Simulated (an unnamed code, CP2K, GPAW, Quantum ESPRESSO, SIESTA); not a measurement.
## a (001) slab of La (cut from a parent of space group no. 194; 4 atoms in the cell) computed with different codes at matched settings

Self-consistent single point, at a second geometry (lattice scaled in the plane by 0.98). First geometry:

```
CELL_PARAMETERS angstrom
      3.83541     0.00000     0.00000
     -1.91771     3.32156     0.00000
      0.00000     0.00000    23.03100
ATOMIC_POSITIONS crystal
  La 0.00000 0.00000 0.69606
  La 0.00000 0.00000 0.43465
  La 0.33333 0.66667 0.30394
  La 0.66667 0.33333 0.56535
```

Shared settings, as the unnamed code writes them: kpoints.mp_grid.grid = 10 10 1; scf.occupations.method = gaussian; scf.occupations.width = 0.02 Ry. Potentials and cutoffs stand in the table.

```
code                                                                                                                                model  ΔF from the first geometry (meV/atom)  largest force (eV/Å)       cutoff
----------------  -----------------------------------------------------------------------------------------------------------------------  -------------------------------------  --------------------  -----------
unnamed                                                                                                                    PBE, PAW files                                  -13.4                 0.307      default
GPAW                                                                                         PBE, GPAW PAW datasets PBE (gpaw-data 1.0.1)                                  -12.4                 0.310       850 eV
Quantum ESPRESSO                                                                           PBE, GBRV 1.5 ultrasoft (PBE) pseudopotentials                                  -11.9                 0.318        40 Ry
CP2K                                                              PBE, GPW, DZVP-MOLOPT-SR-GTH basis, GTH-PBE potentials (GTH_POTENTIALS)                                   -0.5                 0.341  grid 500 Ry
SIESTA            GGA PBE, numerical atomic orbitals DZP, PseudoDojo PBE standard norm-conserving potentials (rewritten from UPF to PSML)                                    3.7                 0.357  grid 300 Ry
```

Size of the force on each atom (eV/Å): Sizes of forces hide their directions.

```tsv
code	La1	La2	La3	La4
unnamed code	0.137	0.307	0.225	0.220
GPAW	0.128	0.310	0.216	0.222
Quantum ESPRESSO	0.125	0.318	0.214	0.229
CP2K	0.011	0.341	0.112	0.239
SIESTA	0.063	0.357	0.038	0.256
```

On the unnamed code's run: the two faces of this cut differ, and no dipole correction was used.

The spread over the programs that give each value: ΔF from the first geometry within 17.1 meV/atom; largest force within 0.050 eV/Å.

CP2K and SIESTA use small atom-centred bases, whose incompleteness enters pressures, forces and empty levels differently from a plane-wave cutoff. In the force vectors, CP2K (by 0.117) and SIESTA (by 0.191) lie more than 0.08 eV/Å from the median of the plane-wave programs.

The starting cell comes from a database of computed structures (which also holds hypothetical and non-ambient phases and stackings), without a prior relaxation at this level. The slab is cut from that crystal, and its faces are unrelaxed. Its lattice was rescaled in the plane by a random factor within 2.5 % of one. For this run, on top of that: lattice scaled in the plane by 0.98.

Keys are those of the unnamed code.
